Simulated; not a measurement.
Base system: YN in the rock salt structure (space group Fm-3m, No. 225; a = 4.856 Å). Axes: x, y, z lie along the cube axes.

Modification: uniaxial strain ε_yy = +5.50 %, all other strain components held at zero, atoms relaxed at fixed cell.

Levels (PAW, earlier PAW set): PBEsol (420 eV, no spin-orbit coupling); r2SCAN (500 eV, without spin-orbit coupling); HSE06 (420 eV, spin-orbit coupling left out); PBEsol+SOC (420 eV, noncollinear with spin-orbit coupling); HSE06+SOC (420 eV, spin-orbit coupling included).

One geometry, relaxed with PBEsol, under each level:

The valence-band top lists the three highest levels at Γ (Kramers pairs under SOC), from the VBM.

```csv
level,band gap,lowest conduction level above the VBM at special points,valence-band top at Γ,electron mass,pressure
PBEsol,0.07 eV,X 0.07 eV; M 0.20 eV; Γ 2.68 eV; S₀ 2.82 eV,"0.00, 0.00, -0.20 eV","1.3 mₑ along k, 0.11 mₑ across (at X)",-7.27 GPa
r2SCAN,0.52 eV,X 0.52 eV; M 0.66 eV; Γ 3.15 eV; S₀ 3.29 eV,–,"1.3 mₑ along x, 0.17 mₑ along y, 0.15 mₑ along z (at X)",-3.72 GPa
HSE06,(withheld),(withheld),–,–,–
PBEsol+SOC,zero,–,–,–,-7.3 GPa
HSE06+SOC,(withheld),(withheld),(withheld),–,–
```

Give the withheld HSE06 and HSE06+SOC results.


- HSE06, band gap: 1.06 eV
- HSE06, lowest conduction level above the VBM at special points: X 1.06 eV; M 1.20 eV; Γ 3.89 eV
- HSE06+SOC, band gap: 1.04 eV
- HSE06+SOC, lowest conduction level above the VBM at special points: X 1.04 eV; M 1.17 eV; Γ 3.86 eV
- HSE06+SOC, valence-band top at Γ: 0.00, -0.05, -0.16 eV

Single points use the geometry relaxed with PBEsol. Their cutoffs differ, which shifts pressures a little. HSE06 was sampled on its mesh, a few special points and the semilocal edge points, so its gap is an upper bound. The spin-orbit shifts are approximate. Effective masses come from finite differences of ±0.01 Å⁻¹. Along k means along the line from Γ to the band edge. Whether these cells are dynamically stable was not tested. Gaps under 0.05 eV, about the width of the smearing, are given as zero. The zero or small gap of YN can change with the level of theory. k-point labels follow each cell's own Brillouin zone.
